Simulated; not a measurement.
Given:

End structure of C on the (0001) surface of 4H silicon carbide (H on every top atom; a constructed slab, bottom: 1 H on 1 bottom sites), one in a cell of 33 Å², started at the site 'top H':

```
CELL_PARAMETERS angstrom
      6.18818     0.00000     0.00000
     -3.09409     5.35912     0.00000
      0.00000     0.00000    30.00000
ATOMIC_POSITIONS crystal
  C  0.00000 0.00000 0.35699
  C  0.00000 0.50000 0.35699
  C  0.50000 0.00000 0.35699
  C  0.50000 0.50000 0.35699
  Si 0.33333 0.16667 0.37813
  Si 0.33333 0.66667 0.37813
  Si 0.83333 0.16667 0.37813
  Si 0.83333 0.66667 0.37813
  C  0.33333 0.16667 0.44144
  C  0.33333 0.66667 0.44144
  C  0.83333 0.16667 0.44144
  C  0.83333 0.66667 0.44144
  Si 0.00000 0.00000 0.46251
  Si 0.00000 0.50000 0.46251
  Si 0.50000 0.00000 0.46251
  Si 0.50000 0.50000 0.46251
  C  0.99975 0.99988 0.52565
  C  0.00000 0.50000 0.52573
  C  0.50012 0.99988 0.52565
  C  0.50012 0.50025 0.52565
  Si 0.16712 0.33288 0.54683
  Si 0.16712 0.83425 0.54683
  Si 0.66575 0.33288 0.54683
  Si 0.66667 0.83333 0.54727
  C  0.16747 0.33253 0.61036
  C  0.16747 0.83495 0.61036
  C  0.66505 0.33253 0.61036
  C  0.66667 0.83333 0.61060
  Si 0.99892 0.99946 0.63196
  Si 0.00000 0.50000 0.62778
  Si 0.50054 0.99946 0.63196
  Si 0.50054 0.50108 0.63196
  H  0.00000 0.00000 0.32024
  H  0.00000 0.50000 0.32024
  H  0.50000 0.00000 0.32024
  H  0.50000 0.50000 0.32024
  H  0.00186 0.00093 0.68167
  H  0.00000 0.50000 0.68063
  H  0.49907 0.00093 0.68167
  H  0.49907 0.49814 0.68167
  C  0.00000 0.50000 0.72296
```

Set-up: 41 atoms, 10.8 Å thick at the start with caps and adatoms under the adsorbate (thin: gaps and levels are the slab's own); mesh 4x4x1; 0.01 eV smearing; dipole correction on; 20 atoms held, the rest relaxed; held to the start's symmetry, so lower structures may exist; spin-polarised, ending with about 2.0 μB a cell; orders that need a larger cell were not tried, no spin-orbit, no U, no dispersion correction. At the end it is bonded to H. In PBE it is, or lies within 0.03 eV of, the lowest of the starts that converged.

A negative adsorption energy means that the adsorbate is more stable on the surface than in its reference.

Question: What adsorption energy against an atom of graphite does PBE give?

Answer: 6.92 eV

Question: Estimate the change of the step from the bottom to the top vacuum level, against the clean slab that PBE returns for this input.

Answer: 1.95 eV
